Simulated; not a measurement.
The reference is AlN in the rock salt structure (space group Fm-3m, No. 225; a = 4.045 Å; a model cell, its experimental status unchecked). Axes: x, y, z lie along the cube axes.

Perturbation: compressive biaxial strain of 0.95 % in the plane normal to [001], as in epitaxy on a mismatched substrate; the out-of-plane cell vector and the atoms relax.

Levels (PAW): PBEsol (420 eV, scalar-relativistic without spin-orbit coupling); r2SCAN (500 eV, no SOC); HSE06 (420 eV, scalar-relativistic without spin-orbit coupling).

At the geometry relaxed with PBEsol, these levels gave the following band gaps, in shuffled order: (a) 4.53 eV, (b) 5.46 eV, (c) 6.01 eV.

**Question.** Match each gap to its level.

**Answer.** (a) PBEsol; (b) r2SCAN; (c) HSE06.

Single points use the geometry relaxed with PBEsol. The hybrid gap comes from the SCF mesh plus the semilocal run's edge points and a few special points and is an upper bound. No phonon test of stability was made. The base started in Pnma and relaxed to Fm-3m at this level. This is not the structure that AlN has at room temperature and ambient pressure.
